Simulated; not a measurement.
Starting structure for Cl on the 1x1 (0001) surface of TiB2 (cut with top plane Ti), one in a 1x1 cell, started at the site 'over B at depth 1.5 Å'.

```
CELL_PARAMETERS angstrom
      3.03224     0.00000     0.00000
     -1.51612     2.62600     0.00000
      0.00000     0.00000    29.00000
ATOMIC_POSITIONS crystal
  Ti 0.00000 0.00000 0.33534
  B  0.33333 0.66667 0.38821
  B  0.66667 0.33333 0.38821
  Ti 0.00000 0.00000 0.44408
  B  0.33333 0.66667 0.50000
  B  0.66667 0.33333 0.50000
  Ti 0.00000 0.00000 0.55592
  B  0.33333 0.66667 0.61179
  B  0.66667 0.33333 0.61179
  Ti 0.00000 0.00000 0.66466
  Cl 0.33333 0.66667 0.73501
```

Calculation: PBE (plane waves to 420 eV, PAW).

Set-up: 11 atoms, 9.6 Å thick at the start under the adsorbate (thin: gaps and levels are the slab's own); mesh 10x10x1; 0.1 eV smearing; dipole correction on; 4 atoms held, the rest relaxed; start symmetry kept, larger cells not searched; no spin, no spin-orbit, no U, no dispersion correction. Held atoms (counted from 1): 1, 2, 3, 4.

Problem. Which atoms move most when this structure relaxes, how far, and what energy is gained?

Solution. the energy falls by 0.45 eV. At the end it is bonded to Ti. In PBE it is, or lies within 0.03 eV of, the lowest of the starts that converged. Moves over a fifth of the largest (Å, atoms counted from 1):

```csv
atom,Δx,Δy,Δz
Cl11,0.00,0.00,-0.34
```

Path of the relaxation:

| step | E − E_final (eV) | largest force component (eV/Å) |
|---|---|---|
| 1 | 0.452 | 2.387 |
| 2 | 0.035 | 0.634 |
| 3 | 0.001 | 0.055 |
| 4 | 0.000 | 0.009 |
